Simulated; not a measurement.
## O on the 1x1 (110) surface of zinc-blende AlP (cut with top plane Al + P), one in a 2x1 cell, started at the site 'bridge Al-P (span 4.8 Å)'

Host crystal: zinc-blende AlP, with a band gap (PBE, scalar-relativistic without spin-orbit coupling).

All values below come from PBE (plane waves to 420 eV, PAW).

Set-up: 21 atoms, 8.1 Å thick at the start under the adsorbate (thin: gaps and levels are the slab's own); mesh 3x4x1; 0.01 eV smearing; dipole correction on; 8 atoms held, the rest relaxed; no symmetry held; spin-polarised, no spin-orbit, no U, no dispersion correction. The starting moment vanished. At the end it is bonded to Al + P. In PBE it is, or lies within 0.03 eV of, the lowest of the starts that converged.

```json
{
 "energy of the end state, in which the adsorbate ended below the top plane of the host, against ½ O2(g)": "-2.20 eV",
 "change_of_the_step_from_the_bottom_to_the_top_vacuum_level_against_the_clean_slab": "-0.051 eV",
 "energy_released_by_relaxation": "4.19 eV",
 "height of the binding atom over the mean of the host atoms within 0.3 Å of the top one": "-1.579 bohr",
 "magnetic_moment_of_the_cell": "0.00 μB",
 "largest_move_of_a_host_atom": "0.57 Å",
 "caution": "the clean host was not checked against rearrangement in a larger or rattled cell",
 "note": "in the relaxation the adsorbate left its starting site by 1.4 Å",
 "cost": "around 30 core-minutes (rough)"
}
```

A negative adsorption energy means that the adsorbate is more stable on the surface than in its reference.
